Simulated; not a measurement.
BN (monolayer of hexagonal BN), cut as (6,0) nanotube; geometry relaxed with PBE. The relaxation kept the symmetry of its start, so a lower minimum of less symmetry isn't excluded. With PBE the gap on the k-mesh of the run is 2.79 eV. k-points: Γ-centred 1×1×11 mesh; occupations: Fermi-Dirac, 0.020 eV; spin polarisation not allowed. Spin-orbit coupling is left out.

What gap does HSE06 give on the same geometry and mesh?

4.10 eV, wider by 1.31 eV.
